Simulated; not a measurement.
# (Ga,La)N: Ga₅La₃N₈

A 16-atom cell of (Ga,La)N started in the wurtzite structure, site fractions Ga 0.625, La 0.375, short-range order -0.07 among the nearest mixed sites of the first mixed sublattice (0 is random, a negative value favours unlike neighbours), space group P1 at the end.

Levels used, each named beside its values: PBE (plane waves to 420 eV, PAW); HSE06 (plane waves to 420 eV, PAW). Geometries and values that name no level are of the first. No spin–orbit coupling; PBE gaps are too small against experiment. Its k-point mesh 3×4×4, Fermi–Dirac width 0.01 eV. HSE06 ran on meshes of its own (2×3×3); its edges and gaps are taken over the mesh and over extra points off it, mostly where PBE has its edges.

The volume per atom is 14.66 Å³ and the Ga–N bonds (within 1.22 times the sum of covalent radii) comes out as 1.997 Å on average, from 1.926 to 2.166 (20). The La–N bonds (within 1.22 times the sum of covalent radii) comes out as 2.672 Å on average, from 2.328 to 3.367 (18). The check of the structure type is not passed: over a tenth of the atoms count other neighbours than the ideal type within 1.2 times their shortest bond (scaled by covalent radii), so no mixing enthalpy is given. The PBE gap over the mesh and listed points off it is 1.25 eV and the HSE06 gap (2×3×3 mesh) comes out as 2.36 eV.

```xyz
16
Lattice="7.2328 0.0120 0.0240 0.0099 5.9611 -0.0405 0.0180 -0.0364 5.4421" Properties=species:S:1:pos:R:3 pbc="T T T"
Ga    -0.0786     2.0404    -0.0450
La     3.7421     1.7925    -0.0842
Ga     1.7532     4.8935     0.0151
Ga     5.7641     5.0643    -0.0814
La     1.3042     0.9046     2.6474
Ga     5.4217     1.0503     2.6781
La     3.8692     4.1107     2.5756
Ga    -0.0443     3.9867     2.5866
N     -0.6057     2.3151     1.8111
N      3.5691     1.6343     2.5685
N      1.6761     4.5630     1.9385
N      5.9030     5.2937     1.8528
N      1.5931     0.8769     5.2651
N      5.8628     0.8462     4.5613
N      3.7812     4.2557     5.0606
N      0.0909     3.8774     4.6085
```
